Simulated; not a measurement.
Consider LiCl in the rock salt structure (space group Fm-3m, No. 225; a = 5.1504 Å). Axes: x, y, z lie along the cube axes.

Structures relaxed with PBE, PAW, 420 eV (scalar-relativistic without spin-orbit coupling).

Base:

Simulated powder pattern, Cu Kα, λ = 1.54184 Å (kinematic, ideal powder, no thermal factors, no anomalous dispersion; the 10 strongest lines at most, above 2 %, up to 2θ = 90°):

```tsv
2θ (°)	I/Imax (%)	hkl
30.05	100	(111)
34.84	85	(200)
50.09	53	(220)
59.53	31	(311)
62.47	17	(222)
73.56	7.8	(400)
81.45	13	(331)
84.04	22	(420)
```

One thing is altered: biaxial strain −1.25 %, plane normal [111], relaxed out of plane (Cartesian); in-plane vectors clamped, the third vector and the atoms free.

After the change:

Simulated powder pattern, Cu Kα, λ = 1.54184 Å (kinematic, ideal powder, no thermal factors, no anomalous dispersion; the 10 strongest lines at most, above 2 %, up to 2θ = 90°):

```tsv
2θ (°)	I/Imax (%)	hkl
29.87	31	(111)
30.38	87	(1 1 -1)
35.07	100	(200)
50.11	32	(220)
50.77	30	(2 0 -2)
59.44	9.5	(311)
60.03	18	(3 1 -1)
63.20	15	(2 2 -2)
84.20	13	(420)
85.23	13	(4 0 -2)
```

The indices refer to the base's conventional cell; one index is shown for lines that coincide. The space group is now R-3m (No. 166).

Stability against distortions was not tested.
